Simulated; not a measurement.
Start of a relaxation of (BeTe)15/(CdS)5 zinc blende (001) superlattice on BeTe (CdS held in this type, which need not be the stable form):

```xyz
40
Lattice="4.0051 0.0000 0.0000 0.0000 4.0051 0.0000 0.0000 0.0000 57.8225" Properties=species:S:1:pos:R:3 pbc="T T T"
Be     0.0000     0.0000     0.0000
Te     2.0026     0.0000     1.4158
Be     2.0026     2.0026     2.8316
Te     0.0000     2.0026     4.2474
Be     0.0000     0.0000     5.6632
Te     2.0026     0.0000     7.0790
Be     2.0026     2.0026     8.4948
Te     0.0000     2.0026     9.9106
Be     0.0000     0.0000    11.3264
Te     2.0026     0.0000    12.7422
Be     2.0026     2.0026    14.1580
Te     0.0000     2.0026    15.5738
Be     0.0000     0.0000    16.9896
Te     2.0026     0.0000    18.4053
Be     2.0026     2.0026    19.8211
Te     0.0000     2.0026    21.2369
Be     0.0000     0.0000    22.6527
Te     2.0026     0.0000    24.0685
Be     2.0026     2.0026    25.4843
Te     0.0000     2.0026    26.9001
Be     0.0000     0.0000    28.3159
Te     2.0026     0.0000    29.7317
Be     2.0026     2.0026    31.1475
Te     0.0000     2.0026    32.5633
Be     0.0000     0.0000    33.9791
Te     2.0026     0.0000    35.3949
Be     2.0026     2.0026    36.8107
Te     0.0000     2.0026    38.2265
Be     0.0000     0.0000    39.6423
Te     2.0026     0.0000    41.0581
Cd     2.0026     2.0026    42.5334
S      0.0000     2.0026    44.0683
Cd     0.0000     0.0000    45.6031
S      2.0026     0.0000    47.1380
Cd     2.0026     2.0026    48.6729
S      0.0000     2.0026    50.2077
Cd     0.0000     0.0000    51.7426
S      2.0026     0.0000    53.2775
Cd     2.0026     2.0026    54.8123
S      0.0000     2.0026    56.3472
```

The numbers are results of PBE (plane waves to 420 eV, PAW), not measurements. Spin–orbit coupling is left out. Its k-point mesh 6×6×1, Fermi–Dirac width 0.01 eV.

Held fixed: cell quantities a, b, angles; free forces relaxed under 0.02 eV/Å.

Q: What does it relax into, and how much energy is released?

A: The energy falls by 1.198 eV, and the end has space group Pmm2, which the start had and the run cannot lower.

```xyz
40
Lattice="4.0051 0.0000 0.0000 0.0000 4.0051 0.0000 0.0000 0.0000 58.1643" Properties=species:S:1:pos:R:3 pbc="T T T"
Be     0.0000     0.0000     0.0189
Te     2.0026     0.0000     1.4387
Be     2.0026     2.0026     2.8465
Te     0.0000     2.0026     4.2619
Be     0.0000     0.0000     5.6765
Te     2.0026     0.0000     7.0918
Be     2.0026     2.0026     8.5072
Te     0.0000     2.0026     9.9228
Be     0.0000     0.0000    11.3386
Te     2.0026     0.0000    12.7544
Be     2.0026     2.0026    14.1704
Te     0.0000     2.0026    15.5861
Be     0.0000     0.0000    17.0021
Te     2.0026     0.0000    18.4178
Be     2.0026     2.0026    19.8337
Te     0.0000     2.0026    21.2492
Be     0.0000     0.0000    22.6649
Te     2.0026     0.0000    24.0802
Be     2.0026     2.0026    25.4957
Te     0.0000     2.0026    26.9108
Be     0.0000     0.0000    28.3261
Te     2.0026     0.0000    29.7409
Be     2.0026     2.0026    31.1560
Te     0.0000     2.0026    32.5705
Be     0.0000     0.0000    33.9850
Te     2.0026     0.0000    35.3990
Be     2.0026     2.0026    36.8120
Te     0.0000     2.0026    38.2273
Be     0.0000     0.0000    39.6501
Te     2.0026     0.0000    41.0339
Cd     2.0026     2.0026    42.9928
S      0.0000     2.0026    44.5666
Cd     0.0000     0.0000    46.1408
S      2.0026     0.0000    47.7105
Cd     2.0026     2.0026    49.2806
S      0.0000     2.0026    50.8506
Cd     0.0000     0.0000    52.4203
S      2.0026     0.0000    53.9908
Cd     2.0026     2.0026    55.5606
S      0.0000     2.0026    57.1549
```
